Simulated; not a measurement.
Start of a relaxation of Rh-slab on ZrN(111), Zr-ended-slab (a run towards one local minimum of the spacing) (layers strained to one cell):

```yaml
crystal:
  lattice:
    - [5.55964, 0.00000, 0.00000]
    - [-2.77982, 4.81479, 0.00000]
    - [0.00000, 0.00000, 35.19300]
  atoms:
    - { symbol: Zr, position: [0.33333, 0.33333, 0.25573] }
    - { symbol: Zr, position: [0.66667, 0.00000, 0.25573] }
    - { symbol: Zr, position: [0.00000, 0.66667, 0.25573] }
    - { symbol: N, position: [0.33333, 0.00000, 0.29330] }
    - { symbol: N, position: [0.66667, 0.66667, 0.29330] }
    - { symbol: N, position: [0.00000, 0.33333, 0.29330] }
    - { symbol: Zr, position: [0.00000, 0.00000, 0.33087] }
    - { symbol: Zr, position: [0.33333, 0.66667, 0.33087] }
    - { symbol: Zr, position: [0.66667, 0.33333, 0.33087] }
    - { symbol: N, position: [0.33333, 0.33333, 0.36844] }
    - { symbol: N, position: [0.66667, 0.00000, 0.36844] }
    - { symbol: N, position: [0.00000, 0.66667, 0.36844] }
    - { symbol: Zr, position: [0.33333, 0.00000, 0.40600] }
    - { symbol: Zr, position: [0.66667, 0.66667, 0.40600] }
    - { symbol: Zr, position: [0.00000, 0.33333, 0.40600] }
    - { symbol: N, position: [0.00000, 0.00000, 0.44357] }
    - { symbol: N, position: [0.33333, 0.66667, 0.44357] }
    - { symbol: N, position: [0.66667, 0.33333, 0.44357] }
    - { symbol: Zr, position: [0.33333, 0.33333, 0.48114] }
    - { symbol: Zr, position: [0.66667, 0.00000, 0.48114] }
    - { symbol: Zr, position: [0.00000, 0.66667, 0.48114] }
    - { symbol: Rh, position: [0.00000, 0.00000, 0.55773] }
    - { symbol: Rh, position: [0.00000, 0.50000, 0.55773] }
    - { symbol: Rh, position: [0.50000, 0.00000, 0.55773] }
    - { symbol: Rh, position: [0.50000, 0.50000, 0.55773] }
    - { symbol: Rh, position: [0.83333, 0.66667, 0.61991] }
    - { symbol: Rh, position: [0.83333, 0.16667, 0.61991] }
    - { symbol: Rh, position: [0.33333, 0.66667, 0.61991] }
    - { symbol: Rh, position: [0.33333, 0.16667, 0.61991] }
    - { symbol: Rh, position: [0.66667, 0.83333, 0.68208] }
    - { symbol: Rh, position: [0.66667, 0.33333, 0.68208] }
    - { symbol: Rh, position: [0.16667, 0.83333, 0.68208] }
    - { symbol: Rh, position: [0.16667, 0.33333, 0.68208] }
    - { symbol: Rh, position: [0.00000, 0.00000, 0.74426] }
    - { symbol: Rh, position: [0.00000, 0.50000, 0.74426] }
    - { symbol: Rh, position: [0.50000, 0.00000, 0.74426] }
    - { symbol: Rh, position: [0.50000, 0.50000, 0.74426] }
```

The numbers are results of PBE+D3(BJ) (plane waves to 420 eV, PAW), not measurements. Spin–orbit coupling is left out. Its k-point mesh 7×7×1, Fermi–Dirac width 0.05 eV. A dipole correction is on.

Held fixed: the whole cell; x and y of atoms 30, 31, 32, 33, 34, 35, 36, 37 are held; free forces relaxed under 0.02 eV/Å.

### Question
What does it relax into, and how much energy is released?

### Answer
The energy falls by 2.098 eV, and the end has space group P3, which the start had and the run cannot lower; the largest move of an atom within the cell is 0.387 Å (Rh35).

```yaml
crystal:
  lattice:
    - [5.55964, 0.00000, 0.00000]
    - [-2.77982, 4.81479, 0.00000]
    - [0.00000, 0.00000, 35.19300]
  atoms:
    - { symbol: Zr, position: [0.33362, 0.33358, 0.26362] }
    - { symbol: Zr, position: [0.66642, 0.00004, 0.26362] }
    - { symbol: Zr, position: [0.99996, 0.66638, 0.26362] }
    - { symbol: N, position: [0.33322, 0.99995, 0.29975] }
    - { symbol: N, position: [0.66673, 0.66678, 0.29975] }
    - { symbol: N, position: [0.00005, 0.33327, 0.29975] }
    - { symbol: Zr, position: [0.00000, 0.00000, 0.33629] }
    - { symbol: Zr, position: [0.33333, 0.66667, 0.33631] }
    - { symbol: Zr, position: [0.66667, 0.33333, 0.33631] }
    - { symbol: N, position: [0.33275, 0.33283, 0.37469] }
    - { symbol: N, position: [0.66717, 0.99992, 0.37469] }
    - { symbol: N, position: [0.00008, 0.66725, 0.37469] }
    - { symbol: Zr, position: [0.33417, 0.00034, 0.41334] }
    - { symbol: Zr, position: [0.66617, 0.66583, 0.41334] }
    - { symbol: Zr, position: [0.99966, 0.33383, 0.41334] }
    - { symbol: N, position: [0.00000, 0.00000, 0.44842] }
    - { symbol: N, position: [0.33333, 0.66667, 0.45034] }
    - { symbol: N, position: [0.66667, 0.33333, 0.45019] }
    - { symbol: Zr, position: [0.32754, 0.32652, 0.48688] }
    - { symbol: Zr, position: [0.67348, 0.00101, 0.48688] }
    - { symbol: Zr, position: [0.99899, 0.67246, 0.48688] }
    - { symbol: Rh, position: [0.00000, 0.00000, 0.54943] }
    - { symbol: Rh, position: [0.00315, 0.47817, 0.55065] }
    - { symbol: Rh, position: [0.47502, 0.99685, 0.55065] }
    - { symbol: Rh, position: [0.52183, 0.52498, 0.55065] }
    - { symbol: Rh, position: [0.84270, 0.66673, 0.61316] }
    - { symbol: Rh, position: [0.82402, 0.15730, 0.61316] }
    - { symbol: Rh, position: [0.33333, 0.66667, 0.61312] }
    - { symbol: Rh, position: [0.33327, 0.17598, 0.61316] }
    - { symbol: Rh, position: [0.66667, 0.83333, 0.67329] }
    - { symbol: Rh, position: [0.66667, 0.33333, 0.67334] }
    - { symbol: Rh, position: [0.16667, 0.83333, 0.67329] }
    - { symbol: Rh, position: [0.16667, 0.33333, 0.67329] }
    - { symbol: Rh, position: [0.00000, 0.00000, 0.73335] }
    - { symbol: Rh, position: [0.00000, 0.50000, 0.73328] }
    - { symbol: Rh, position: [0.50000, 0.00000, 0.73328] }
    - { symbol: Rh, position: [0.50000, 0.50000, 0.73328] }
```
